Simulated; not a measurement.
Consider Cu$_{3}$N (space group Pm-3m, No. 221; a = 3.787 Å).

Method: plane-wave PAW DFT at the r2SCAN level (unnamed code 500 eV), no spin-orbit coupling.

Carriers are added at fixed cell with a uniform background; the Fermi–Dirac width is that of 300 K.

One change was made to it. Results:

```json
[
 {"quantity": "Fermi level relative to the doped band's edge (positive inside the band; to 0.05 eV)", "base": "–", "after": "+0.65 eV"},
 {"quantity": "gap character", "base": "indirect, R → M", "after": "indirect, R → M"}
]
```

### Question
Which change produced these results?
A) holes 2.0×10^21 cm⁻³
B) electrons 7.0×10^21 cm⁻³
C) holes 1.5×10^21 cm⁻³
D) electrons 1.0×10^22 cm⁻³
E) holes 1.0×10^22 cm⁻³

### Answer
E, holes 1.0×10^22 cm⁻³. For comparison, the Fermi level from band edge in the other runs: electrons 1.0×10^22 cm⁻³ gives +1.55 eV; holes 1.5×10^21 cm⁻³ gives +0.20 eV; holes 2.0×10^21 cm⁻³ gives +0.25 eV; electrons 7.0×10^21 cm⁻³ gives +1.25 eV.

Carriers are added with a uniform compensating background; total energy and stress of such cells depend on the potential's zero and are not compared; many-body gap narrowing is missing at this level. Stability against distortions was not tested. The final runs are not spin-polarised. The zero or small gap of Cu3N can change with the level of theory.
